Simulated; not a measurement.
Cell of hexagonal La2O3 (0 0 1) on germanium (1 1 1) (film strained to the substrate; Ge faces meet O faces, and the film is oxygen-rich, with five O to two La), relaxed at this level with a, b, gamma of the cell held:

```xyz
15
Lattice="4.0744 -0.0004 0.0082 -2.0363 3.5271 0.0526 -0.0618 2.0585 21.2937" Properties=species:S:1:pos:R:3 pbc="T T T"
Ge    -0.4331     1.8312    -0.0687
Ge    -0.8222     2.0126     2.4405
Ge     1.2153     0.8226     3.2089
Ge     1.2459     0.7507     5.7261
Ge     1.2446     3.0893     6.5821
Ge     1.2335     3.1107     9.0893
Ge    -0.8064     1.8937    10.0549
Ge     1.2261     2.3443    12.1466
La     1.2128     2.9565    18.4538
La    -0.8218     4.1997    15.5328
O      3.2478     1.7899    17.5487
O      1.2143     3.0139    15.6960
O     -0.8147     4.4375    13.2557
O      1.0511     3.0041    21.0427
O     -0.8523     4.1280    19.4949
```

All values below come from PBE (plane waves to 420 eV, PAW). Scalar-relativistic, without spin–orbit coupling; the runs are not spin-polarised. Its k-point mesh 7×7×1, Fermi–Dirac width 0.05 eV.

Problem. Give the plane-averaged electrostatic potential energy of an electron along the normal (the smooth PAW potential), about its mean over the cell.

Solution. (z (Å), V (eV)): (0.000, -4.69); (0.295, -0.84); (0.443, 1.29); (0.738, 4.35); (0.886, 5.30); (1.181, 5.73); (1.476, 4.65); (1.624, 3.40); (1.919, 0.32); (2.067, -1.14); (2.362, -3.86); (2.657, -5.81); (2.805, -6.06); (3.100, -5.08); (3.248, -3.88); (3.543, -1.10); (3.838, 2.04); (3.986, 3.62); (4.281, 5.58); (4.576, 5.77); (4.724, 5.30); (5.019, 2.88); (5.167, 1.35); (5.462, -1.45); (5.757, -3.91); (5.905, -4.84); (6.200, -5.28); (6.348, -4.80); (6.643, -2.60); (6.938, 0.11); (7.086, 1.65); (7.381, 4.73); (7.529, 5.74); (7.824, 6.38); (8.119, 5.46); (8.267, 4.27); (8.562, 1.40); (8.710, 0.12); (9.005, -1.82); (9.300, -3.20); (9.448, -3.61); (9.743, -3.32); (9.891, -2.72); (10.186, -1.21); (10.481, 1.04); (10.629, 2.33); (10.924, 4.56); (11.219, 4.54); (11.367, 3.60); (11.662, 1.29); (11.810, 0.34); (12.105, -0.50); (12.400, 0.37); (12.548, 0.91); (12.843, 1.39); (12.991, 1.78); (13.286, 2.82); (13.581, 4.79); (13.729, 5.81); (14.024, 6.14); (14.172, 5.44); (14.467, 3.05); (14.762, -1.04); (14.910, -3.20); (15.205, -7.19); (15.353, -8.38); (15.648, -9.25); (15.943, -6.51); (16.091, -3.65); (16.386, 2.30); (16.534, 3.77); (16.829, 4.61); (17.124, 2.13); (17.272, 0.46); (17.567, -3.08); (17.863, -5.60); (18.010, -5.82); (18.305, -5.09); (18.453, -5.05); (18.748, -4.87); (19.044, -4.07); (19.191, -2.92); (19.486, -0.31); (19.634, 1.09); (19.929, 3.88); (20.225, 4.55); (20.372, 2.91); (20.667, -2.09); (20.815, -4.14); (21.110, -5.56)
